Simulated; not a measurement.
Troubleshooting the program: a failed run on CuGaSe2 (I-42d, 8 atoms in the cell). The aim is a self-consistent single point with DFT, PBE, plane waves, PAW files.

Cell that was meant: a = 6.8899 Å, b = 6.8899 Å, c = 6.8899 Å, α = 131.20°, β = 131.20°, γ = 71.50°.

Part of the input:

Input:
```yaml
hamiltonian:
  xc: pbe
  pseudopotentials: { paw: { folder: ./paw }, kind: paw }
SCF:
  occupations: { method: fermi_dirac, width: 0.05 }
output:
  forces: true
```

The program printed (abridged):

```
Error: YAML parse error: error: line 21 column 1: unknown field `SCF`, expected one of crystal, accuracy, basis, kpoints, hamiltonian, magnetization, projection, total_charge, correlation, batch, efield, external_charges, scf, relax, neb, saddle, md, ramp, phonons, dielectric, real_time, elastic, magnetic_configurations, gw, evaluate, workflow, output, checkpoint, execution
  --> <input>:21:1
   |
19 |   xc: pbe
20 |   pseudopotentials: { paw: { folder: ./paw }, kind: paw }
21 | SCF:
   | ^ unknown field `SCF`, expected one of crystal, accuracy, basis, kpoints, hamiltonian, magnetization, projection, total_charge, correlation, batch, [...]
22 |   occupations: { method: fermi_dirac, width: 0.05 }
23 | output:
   |
```

From the messages shown, name the fault and mend the input.

The program does not know the word SCF. To fix it, write scf. The program stopped before any SCF iteration.

The sound input it was made from differs as follows (other fixes are possible):
```diff
-SCF:
+scf:
```

With that input, the run converged in 12 iterations: free energy E − TS (on the zero of these files) -42696.5664 eV; pressure 0.15 GPa; largest force (vector length) 0.284 eV/Å (DFT, PBE, plane waves, PAW files).

On the sound input: the starting cell has typed, rounded lattice constants, without a prior relaxation at this level. Its lattice was rescaled by a random factor within 2.5 % of one. Spin polarisation is off. The program's pressure includes its estimate of the finite-basis (Pulay) stress. A gap is left out here, as mesh or smearing make it unsure.
